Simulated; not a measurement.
GaP under load (space group P6_3mc), r2SCAN with spin-orbit coupling, rigid bands. Condition of this run: biaxial stress in the c plane of 1.4 GPa (compression positive) (the target of the relaxation). Band gap 1.70 eV, N_c = 9.11e19 cm⁻³ and N_v = 1.19e19 cm⁻³ at 300 K, conductivity masses along z (a = (3.81, 0.00, 0.00) Å; b = (-1.90, 3.30, 0.00) Å; c = (0.00, 0.00, 6.33) Å) of 0.258 mₑ (electrons) and 0.914 mₑ (holes). Take k_BT = 0.02585 eV.

### Question
What built-in voltage has an abrupt junction with N_A = 1e17 and N_D = 1e17 cm⁻³, all dopants ionised?

### Answer
V_bi = E_g/e − (k_BT/e) ln(N_c N_v/(N_A N_D)) = 1.70 − 0.02585 × 11.59 = 1.40 V, for the computed gap.

### Question
What thermal injection velocity √(2k_BT/πm) limits a ballistic channel along the direction named?

### Answer
1.06e7 cm/s for electrons and 5.63e6 cm/s for holes, a ratio of √(m_h/m_e) = 1.88, for dilute carriers.

### Question
A film of it is 8 nm thick, with its normal along the direction named. Estimate the confinement energies in an infinite well.

### Answer
ħ²π²/(2m t²) = 0.376 eV·nm²/(m/mₑ × t²) gives 22.8 meV for electrons and 6.43 meV for holes, so the gap would widen to about 1.73 eV. Finite barriers and nonparabolic bands lower this, and with several valleys or bands the heaviest mass along the normal sets the lowest level, not this average.

Rigid bands with the computed gap; masses take one relaxation time for all states. Geometry: cell and atoms relaxed with PBEsol.
